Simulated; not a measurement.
Take NbAs (space group I4_1md, No. 109; a = 3.4736 Å, c = 11.7487 Å) as the base.

(Cell as relaxed with PBE.)

Levels (PAW): PBE (420 eV, spin-orbit coupling left out); r2SCAN (500 eV, scalar-relativistic without spin-orbit coupling).

Each level relaxes its own structure.

```csv
base,PBE,r2SCAN
volume per atom,17.72 Å³,17.59 Å³
lattice parameter a,3.474 Å,3.458 Å
band gap,zero,zero
```

It is then changed as follows: every Nb is replaced by Sb, then cell and atoms are relaxed.

```tsv
quantity	PBE	r2SCAN
shortest interatomic distance	2.891 Å	___
c/a ratio	3.947	___
```

Q: Given the PBE results, estimate those of r2SCAN.

A: 
- shortest interatomic distance, r2SCAN: 2.858 Å
- c/a ratio, r2SCAN: 3.997

PBE's shortest interatomic distance lies 0.033 Å above r2SCAN's (1.2 %); PBE's c/a ratio lies 0.050 below r2SCAN's. Neither level is exact; r2SCAN is the comparison here, not a measurement.

No phonon test of stability was made. As relaxed here, SbAs is a hypothetical phase, not in the database extracts checked. The final runs are not spin-polarised. The zero or small gap of NbAs can change with the level of theory.
